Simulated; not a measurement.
The reference is MoSe2 in the 2H-MoS2 type structure (space group P6_3/mmc, No. 194; a = 3.277 Å, c = 12.732 Å; layered, stacked along the Cartesian z axis).

The other end (x = 1) is MoS₂ (space group P6_3/mmc, No. 194; layered, stacked along the Cartesian z axis): 17.31 Å³/atom, gap 0.78 eV.

Computed with plane-wave PAW DFT at the PBE-D3(BJ) level (unnamed code 420 eV), spin-orbit coupling left out.

For the base:

```
Quantity                               Value
---------------------  ---------------------
Valence-band top at Γ  0.00, -0.68, -1.19 eV
Band gap                             0.74 eV
```

Perturbation: S replaces 50.0 % of the Se, ordered in a cell of 12 atoms (starting symmetry Pm) and fully relaxed.

Starting cell:

```yaml
crystal:
  lattice:
    - [-1.60426, 2.77866, 0.00000]
    - [-4.81278, -2.77866, 0.00000]
    - [0.00000, 0.00000, 12.46534]
  atoms:
    - { symbol: Mo, position: [0.50000, 0.83333, 0.25000] }
    - { symbol: Mo, position: [0.00000, 0.33333, 0.25000] }
    - { symbol: Mo, position: [0.00000, 0.66667, 0.75000] }
    - { symbol: Mo, position: [0.50000, 0.16667, 0.75000] }
    - { symbol: S, position: [0.50000, 0.83333, 0.61852] }
    - { symbol: S, position: [0.00000, 0.33333, 0.61852] }
    - { symbol: Se, position: [0.00000, 0.66667, 0.11852] }
    - { symbol: S, position: [0.50000, 0.16667, 0.11852] }
    - { symbol: Se, position: [0.00000, 0.66667, 0.38148] }
    - { symbol: Se, position: [0.50000, 0.16667, 0.38148] }
    - { symbol: Se, position: [0.50000, 0.83333, 0.88148] }
    - { symbol: S, position: [0.00000, 0.33333, 0.88148] }
```

**Question.** Estimate the effect on the gap character, mean first-shell distances and band gap.

**Answer.** The gap character (in this cell's own zone, which can be folded) comes out as indirect, Γ → Γ–Z (75 % along; Z here lies in the plane of the layers, along the cell's short axis, not along the stacking); the mean first-shell distances is Se–Mo 2.522 Å (end compound 2.526 Å), S–Mo 2.405 Å (end compound 2.400 Å); the band gap decreases by 0.01 eV to 0.73 eV.

Each cell is one ordered arrangement of few atoms, which overstates ordering effects compared with a random alloy. Whether these cells are dynamically stable was not tested. k-point labels follow each cell's own Brillouin zone.
